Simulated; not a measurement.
A geometry from early in the relaxation of Cl on the 1x1 (001) (indexed on the two-atom tetragonal cell) surface of TiAl (cut with top plane Al), one in a 2x2 cell, started at the site 'top Al'.

```yaml
crystal:
  lattice:
    - [5.65099, 0.00000, 0.00000]
    - [0.00000, 5.65099, 0.00000]
    - [0.00000, 0.00000, 27.50000]
  atoms:
    - { symbol: Al, position: [0.00000, 0.00000, 0.35580] }
    - { symbol: Al, position: [0.00000, 0.50000, 0.35580] }
    - { symbol: Al, position: [0.50000, 0.00000, 0.35580] }
    - { symbol: Al, position: [0.50000, 0.50000, 0.35580] }
    - { symbol: Ti, position: [0.25000, 0.25000, 0.42511] }
    - { symbol: Ti, position: [0.25000, 0.75000, 0.42511] }
    - { symbol: Ti, position: [0.75000, 0.25000, 0.42511] }
    - { symbol: Ti, position: [0.75000, 0.75000, 0.42511] }
    - { symbol: Al, position: [0.00000, 0.00000, 0.50037] }
    - { symbol: Al, position: [0.00000, 0.50000, 0.50027] }
    - { symbol: Al, position: [0.50000, 0.00000, 0.50027] }
    - { symbol: Al, position: [0.50000, 0.50000, 0.50005] }
    - { symbol: Ti, position: [0.24763, 0.24763, 0.57577] }
    - { symbol: Ti, position: [0.24763, 0.75237, 0.57577] }
    - { symbol: Ti, position: [0.75237, 0.24763, 0.57577] }
    - { symbol: Ti, position: [0.75237, 0.75237, 0.57577] }
    - { symbol: Al, position: [0.00000, 0.00000, 0.64765] }
    - { symbol: Al, position: [0.00000, 0.50000, 0.64141] }
    - { symbol: Al, position: [0.50000, 0.00000, 0.64141] }
    - { symbol: Al, position: [0.50000, 0.50000, 0.64354] }
    - { symbol: Cl, position: [0.00000, 0.00000, 0.72897] }
```

Model: 21-atom slab, 7.9 Å thick at the start under the adsorbate (thin: gaps and levels are the slab's own), 5x5x1 mesh, Fermi-Dirac 0.1 eV, dipole correction, one frame; symmetry of the start imposed; no spin, no spin-orbit, no U, no dispersion correction.

Task: Which of the free atoms feel forces over three tenths of the largest in PBE run with an electronic-structure code, and what are they? Held atoms (counted from 1): 1, 2, 3, 4, 5, 6, 7, 8.

Result: 

```json
[
 {"atom": "Cl21", "Fx (eV/Å)": "0.00", "Fy": "0.00", "Fz": "-0.44"},
 {"atom": "Al17", "Fx (eV/Å)": "0.00", "Fy": "0.00", "Fz": "0.37"},
 {"atom": "Al20", "Fx (eV/Å)": "0.00", "Fy": "0.00", "Fz": "-0.15"}
]
```
